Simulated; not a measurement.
## Amorphous Si₁₈Ba₆O₄₂

The cell was made by melting and quenching with the CHGNet potential and then relaxed with DFT. O atoms were pushed apart under 1.9 Å during the dynamics, to hinder bonds among them. The hot cell started wider than the set density and was brought back towards it in steps. It is the lowest in DFT energy of 2 quenches. It is a model cell: composition and starting density were chosen by hand, and all elements were melted together. No dispersion term was used.

Methods: PBE, scalar-relativistic without spin-orbit coupling; r2SCAN, scalar-relativistic without spin-orbit coupling; HSE06, scalar-relativistic without spin-orbit coupling. Geometry, pressure, stress and energy are those of the PBE run. Its sampling: a 2×2×2 Γ-centred mesh; Fermi-Dirac width 0.02 eV; no spin polarisation. Other functionals are single points at the zone centre (r2SCAN at 500 eV; exact exchange cut at the cell's faces), also without spin polarisation. At PBE the levels at the filled edge of the gap are localised (band-tail or defect states), and the nearest spread-out levels lie 4.9 eV apart at the zone centre.

```json
{
 "number_of_atoms_in_the_cell": "66",
 "Density (volume relaxed, without dispersion)": "3.09 g/cm³",
 "volume_per_atom": "16.27 Å³",
 "Pressure on a 2×2×2 Γ-centred mesh": "0.03 GPa",
 "Largest force and stress component on that mesh (the relaxation ran on the zone centre alone)": "0.03 eV/Å and 0.0 GPa",
 "Energy relative to alpha cristobalite + rock-salt BaO (lowest mix at this level among the phases computed, not always the ambient ones)": "-0.059 eV/atom",
 "Level gap on a 2×2×2 Γ-centred mesh (PBE)": "3.75 eV",
 "Level gap at the zone centre (PBE)": "3.75 eV",
 "Level gap at the zone centre (r2SCAN)": "4.30 eV",
 "Level gap at the zone centre (HSE06)": "5.33 eV"
}
```

Cut-offs for bonds: Si-Si 2.60 Å, Si-Ba 3.59 Å, Si-O 1.92 Å, Ba-Ba 4.73 Å, Ba-O 3.00 Å, O-O 1.58 Å. The Ba-O cut-off is short: more O atoms lie just beyond it, so the coordination of Ba and O and the mean Ba-O bond come out lower than with a cut-off that takes in the whole first shell. Two cations that share two anions don't count as bonded, nor two that share one unless they lie closer than Si-Si 2.38 Å, Si-Ba 3.49 Å, Ba-Ba 4.60 Å.

```json
{
  "Mean coordination of Si by anions": "4.00 (18 with 4); 4 close contacts or bonds to cations besides",
  "Mean coordination of Ba by anions": "4.17 (1 with 3, 3 with 4, 2 with 5); 8 close contacts or bonds to cations besides",
  "Mean coordination of O": "2.31 (29 with 2, 13 with 3)",
  "Mean Si-O bond": "1.641 Å (spread 0.031 Å, 72 counted)",
  "Mean Ba-O bond": "2.674 Å (spread 0.126 Å, 25 counted)"
}
```

Its density started from a set value of 3.25 g/cm³. Cooling (nominally 240 K/ps over its main leg) ran many orders faster than in experiment, which tends to leave more defects and strain. One small periodic cell is one sample of the glass; other quenches scatter about these values. Volume and shape were free in the relaxation.
